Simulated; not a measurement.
## In(P,As,Sb): In16As5P5Sb6

A 32-atom cell of In(P,As,Sb) started in the zinc blende structure, site fractions P 0.312, As 0.312, Sb 0.375, short-range order -0.02 among the nearest mixed sites of the first mixed sublattice (0 is random, a negative value favours unlike neighbours), space group P1 at the end.

The mixing enthalpy is taken against the end members in the zinc blende type, relaxed in the same cell and mesh.

Level of theory: PBE (plane waves to 420 eV, PAW). No spin–orbit coupling; with elements this heavy it can move edges by tenths of an eV. Its k-point mesh 3×3×3, Fermi–Dirac width 0.01 eV.

- volume per atom: 30.95 Å³
- In–Sb bonds (within 1.22 times the sum of covalent radii): 2.839 Å on average, from 2.813 to 2.884 (24)
- As–In bonds (within 1.22 times the sum of covalent radii): 2.691 Å on average, from 2.651 to 2.746 (20)
- In–P bonds (within 1.22 times the sum of covalent radii): 2.617 Å on average, from 2.585 to 2.667 (20)
- mixing enthalpy per site of the mixed sublattice: 48 meV
- departure of the mean lattice parameter from Vegard's line: under 0.15 %, inside the noise of the relaxations
- PBE gap over the mesh and listed points off it: 0.07 eV

```yaml
crystal:
  lattice:
    - [-6.27484, 6.27222, 6.27473]
    - [6.27589, -6.28023, 6.28380]
    - [6.28283, 6.28822, -6.28274]
  atoms:
    - { symbol: In, position: [0.00163, 0.26534, 0.76683] }
    - { symbol: In, position: [0.99982, 0.50022, 0.48523] }
    - { symbol: In, position: [0.99946, 0.75796, 0.26120] }
    - { symbol: In, position: [0.26920, 0.02119, 0.74806] }
    - { symbol: In, position: [0.01121, 0.99879, 0.01097] }
    - { symbol: In, position: [0.25219, 0.23058, 0.48720] }
    - { symbol: In, position: [0.25329, 0.50368, 0.25478] }
    - { symbol: In, position: [0.50218, 0.74956, 0.72793] }
    - { symbol: In, position: [0.25746, 0.75488, 0.01865] }
    - { symbol: In, position: [0.49267, 0.99531, 0.49249] }
    - { symbol: In, position: [0.49004, 0.22883, 0.23156] }
    - { symbol: In, position: [0.76431, 0.50225, 0.76328] }
    - { symbol: In, position: [0.50486, 0.50017, 0.01716] }
    - { symbol: In, position: [0.73259, 0.75050, 0.48356] }
    - { symbol: In, position: [0.72669, 0.97816, 0.24710] }
    - { symbol: In, position: [0.74496, 0.26272, 0.00206] }
    - { symbol: As, position: [0.25637, 0.50557, 0.01155] }
    - { symbol: Sb, position: [0.25440, 0.75755, 0.75366] }
    - { symbol: P, position: [0.25254, 0.99558, 0.49519] }
    - { symbol: P, position: [0.50145, 0.25367, 0.00211] }
    - { symbol: As, position: [0.25573, 0.25041, 0.24914] }
    - { symbol: Sb, position: [0.50024, 0.49702, 0.75252] }
    - { symbol: P, position: [0.49429, 0.75203, 0.48777] }
    - { symbol: Sb, position: [0.74910, 0.00251, 0.00243] }
    - { symbol: P, position: [0.49499, 0.99597, 0.25271] }
    - { symbol: As, position: [0.74282, 0.24572, 0.74911] }
    - { symbol: Sb, position: [0.74227, 0.49606, 0.49307] }
    - { symbol: As, position: [0.00728, 0.75179, 0.01401] }
    - { symbol: P, position: [0.74635, 0.74612, 0.24918] }
    - { symbol: Sb, position: [0.00176, 0.00130, 0.74869] }
    - { symbol: Sb, position: [0.99651, 0.24244, 0.49659] }
    - { symbol: As, position: [0.00137, 0.50611, 0.24422] }
```
